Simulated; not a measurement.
For BaS3 (P-42₁m, No. 113), r²SCAN (plane waves, PAW) gives:

```
Property                             Result
-----------------------------  ------------
lattice constant a                  6.924 Å
lattice parameter c                 4.204 Å
cohesive energy                4.01 eV/atom
band gap at the measured cell       1.78 eV
```

**Question.** What does HSE06 (plane waves, PAW) give for the same quantities?

**Answer.** 
- lattice constant a: 6.912 Å (falls by 0.2 %)
- lattice parameter c: 4.209 Å (increases by 0.1 %)
- cohesive energy: 3.78 eV/atom (drops by 0.23 eV/atom)
- band gap at the measured cell: 2.48 eV (grows by 0.70 eV)

Changes are worked out from the printed values.

Unless a cell is named, each level is at its own relaxed cell (r²SCAN 25.19, HSE06 25.14 Å³/atom).

Spin–orbit coupling is included only where a level's name says +SOC; with heavier elements it mostly lowers gaps and can invert bands. Density-functional gaps are differences of (generalised) Kohn–Sham levels.

The program's density-functional and Hartree–Fock values are scalar-relativistic unless marked +SOC, with PAW data made under PBE.
